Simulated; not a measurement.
TaS2, pressure series

Start from TaS$_{2}$ in the CdI2 type structure (space group P-3m1, No. 164; a = 3.366 Å, c = 5.954 Å; layered, stacked along the Cartesian z axis).

Cell and atoms are relaxed at each pressure.

The values are results of plane-wave PAW DFT at the r2SCAN+rVV10 level (unnamed code 500 eV), without spin-orbit coupling, not measurements.

Notes on the quantities. enthalpy: H = E + PV relative to the base's energy.

| change | enthalpy | lattice parameter a | c/a ratio |
|---|---|---|---|
| base | – | 3.366 Å | 1.769 |
| pressure −1 GPa | -0.12 eV/atom | 3.379 Å | 1.808 |
| pressure 0.9 GPa | +0.11 eV/atom | 3.356 Å | 1.747 |
| pressure 2.1 GPa | +0.25 eV/atom | 3.343 Å | 1.727 |
| pressure 4.5 GPa | +0.52 eV/atom | 3.319 Å | 1.701 |
| pressure 9 GPa | +1.01 eV/atom | 3.278 Å | 1.676 |
| pressure 15 GPa | +1.63 eV/atom | 3.232 Å | 1.660 |
| pressure 22.5 GPa | +2.37 eV/atom | 3.182 Å | 1.650 |
| pressure 30 GPa | +3.07 eV/atom | 3.137 Å | 1.647 |

Load acts through the strain it causes; cell and atoms are relaxed under it. No phonon test of stability was made. Competing high-pressure phases were not computed. The final runs are not spin-polarised. An odd electron count without spin: TaS2.
